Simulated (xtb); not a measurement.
xtb 6.7.1, GFN1-xTB: W(Cp)2(H) ([WH+3].c1cc[cH-]c1.c1cc[cH-]c1), charge +1, multiplicity 1, 22 atoms. The geometry is a generated start, not checked to be a minimum at this level.

```yaml
run_flags: --grad
method: GFN1-xTB
"--acc": 1 (default)
"--etemp (K)": 300 (default)
basis_functions: 72
valence_electrons: 56
```

```xyz
22

W     -0.3179    -0.4523    -0.3029
C      1.2524    -1.8226     0.7223
C     -0.0883    -2.1477     1.1364
C     -0.6056    -1.0345     1.8889
C      0.4031    -0.0427     1.9030
C      1.5358    -0.5273     1.1970
H      1.9648    -2.5133     0.2862
H     -0.5026    -3.1532     1.1494
H     -1.4979    -1.0436     2.5031
H      0.3868     0.8584     2.5054
H      2.5064    -0.0481     1.1634
C     -1.5951     1.3113    -1.2238
C     -0.7872     0.6694    -2.2193
C      0.5928     0.8879    -1.8910
C      0.6103     1.6343    -0.6810
C     -0.7314     1.8918    -0.2796
H     -2.6713     1.4350    -1.2689
H     -1.1541     0.3213    -3.1822
H      1.4349     0.7301    -2.5541
H      1.4841     2.1212    -0.2627
H     -1.0312     2.5500     0.5266
H     -1.1890    -1.6255    -1.1163
```

Charge 1 and multiplicity 1 are set for this test and not shown to be the ground state.

One run each on 1 thread. Values of broydamp tried: 0.02, 0.05, 0.1, 0.2, 0.4 (default), 0.6, 0.8, 1.

How does the count of SCC iterations change with broydamp, and where is it least?

Fewest SCC iterations, within one of each other: 0.4 (default) with 10, 0.6 with 11. The count rises to 19 at 0.02. All converge to one solution.

```
broydamp       SCC iterations            end
-------------  --------------  -------------
0.02                       19  same solution
0.05                       17  same solution
0.1                        15  same solution
0.2                        12  same solution
0.4 (default)              10  same solution
0.6                        11  same solution
0.8                        12  same solution
1                          15  same solution
```
